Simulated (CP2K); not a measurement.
# How a calculation on Y₄S₃N₂ (C2/m, 9 atoms in the cell) responds to its settings

Y$_{4}$S$_{3}$N$_{2}$ is modelled in the monoclinic space group C2/m (No. 12), Pearson symbol mS18. Lattice parameters: a = 12.9245 Å, b = 3.8310 Å, c = 9.8499 Å, α = γ = 90.00°, β = 128.38°. Y1 on 4i sees 3 N at 2.232–2.321 Å and 3 S at 2.875–2.922 Å. Y2 on 4i is surrounded by 1 N at 2.143 Å and 4 S at 2.726–2.804 Å and 1 S at 3.029 Å. S1 on 2a is surrounded by 6 Y at 2.804–2.875 Å (octahedral). S2 on 4i has 2 Y at 2.726 Å and 3 Y at 2.922–3.029 Å (square pyramidal). N on 4i has 4 Y at 2.143–2.321 Å. (Neighbours: up to the widest gap in distance over summed covalent radii, below 1.35, at either atom; cation-cation and far metal-metal contacts left out.)
(The calculation used a cell of 9 atoms; values per cell refer to that cell.)

Base run A: PBEsol, GPW, DZVP-MOLOPT-SR-GTH basis, GTH-PBE potentials (GTH_POTENTIALS) in CP2K, self-consistent single point.

Its settings: CUTOFF = 500 Ry; REL_CUTOFF = 50 Ry; SMEAR/METHOD = GAUSSIAN; SIGMA = 0.02 eV; KPOINTS/SCHEME = MACDONALD 4 4 2 0.125 0.125 0.25; XC_FUNCTIONAL = PBE:PBESOL; Y/BASIS_SET = DZVP-MOLOPT-SR-GTH-q11; Y/POTENTIAL = GTH-PBE-q11; S/BASIS_SET = DZVP-MOLOPT-SR-GTH-q6; S/POTENTIAL = GTH-PBE-q6; N/BASIS_SET = DZVP-MOLOPT-SR-GTH-q5; N/POTENTIAL = GTH-PBE-q5; METHOD = GPW; EPS_DEFAULT = 1e-10; NGRIDS = 5; SCF_GUESS = ATOMIC; EPS_SCF = 1e-07; MAX_SCF = 100; ADDED_MOS = 12; MIXING/METHOD = BROYDEN_MIXING.

The starting cell comes from a database of computed structures (which also holds hypothetical and non-ambient phases and stackings), without a prior relaxation at this level. Values carry the incompleteness of an atom-centred basis. The potentials were made for another functional than the one used.

ΔF is the free energy per atom less that of run A. A dash stands where there is no value to compare (another energy zero or no entropy term, no result, no spin, no clean gap, or a mesh too coarse for one). 

Runs C sample the zone with one or two k-points, far too few for so small a cell.

| run | KPOINTS/SCHEME | ΔF (meV/atom) | pressure (GPa) | largest force (eV/Å) | gap on the mesh (eV) | k-points |
|---|---|---|---|---|---|---|
| A | MACDONALD 4 4 2 0.125 0.125 0.25 | 0.00 | -2.42 | 0.166 | 1.366 | 20 |
| B | MACDONALD 2 2 1 0.25 0.25 0 | 46.3 | -2.02 | 0.244 | 1.538 | 4 |
| C | MACDONALD 2 2 1 0 0 0.5 | 30.3 | -2.19 | 0.258 | – | 2 |
| D | MACDONALD 3 3 2 0 0 0.25 | 4.0 | -2.38 | 0.176 | 1.545 | 10 |
| E | MACDONALD 3 3 2 0.1666666667 0.1666666667 0 | 3.3 | -2.39 | 0.177 | 1.595 | 18 |
| F | MONKHORST-PACK 4 4 2 | -0.18 | -2.42 | 0.169 | 1.487 | 16 |
| G | MACDONALD 5 5 3 0.1 0.1 0.1666666667 | -0.89 | -2.43 | 0.165 | 1.383 | 75 |
| H | MACDONALD 4 4 2 0.125 0.125 0 | -0.09 | -2.42 | 0.168 | 1.474 | 16 |

Run H against A: The free energy stays essentially unchanged (within 1 meV/atom), the pressure stays at -2.42 GPa, the largest force moves little (0.166 to 0.168 eV/Å) and the gap on the mesh goes from 1.366 to 1.474 eV.

Run C against A: The free energy goes up by 30.3 meV/atom, the pressure goes from -2.42 to -2.19 GPa and the largest force goes from 0.166 to 0.258 eV/Å.

Run F against A: The free energy is nearly the same (within 1 meV/atom), the pressure stays at -2.42 GPa, the largest force moves little (0.166 to 0.169 eV/Å) and the gap on the mesh goes from 1.366 to 1.487 eV.
